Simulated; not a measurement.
Start from Mg$_{2}$Si (space group Fm-3m, No. 225; a = 6.326 Å). Axes: x, y, z lie along the cube axes.

Perturbation: a pure shear with ε_xy = ε_yx = -0.0046, atoms relaxed at fixed cell.

Levels (PAW): PBEsol (420 eV, no spin-orbit coupling); r2SCAN (500 eV, without spin-orbit coupling); HSE06 (420 eV, scalar-relativistic without spin-orbit coupling).

At the geometry relaxed with PBEsol, these levels gave the following band gaps, in shuffled order: (a) 0.40 eV, (b) 0.52 eV, (c) 0.08 eV.

Match each gap to its level.

(a) r2SCAN; (b) HSE06; (c) PBEsol.

Single points use the geometry relaxed with PBEsol. HSE06 was sampled on its mesh, a few special points and the semilocal edge points, so its gap is an upper bound. The cells carry an imposed strain or load. No phonon test of stability was made. A zero or small gap of Mg2Si can be the functional's error rather than a property of the material.
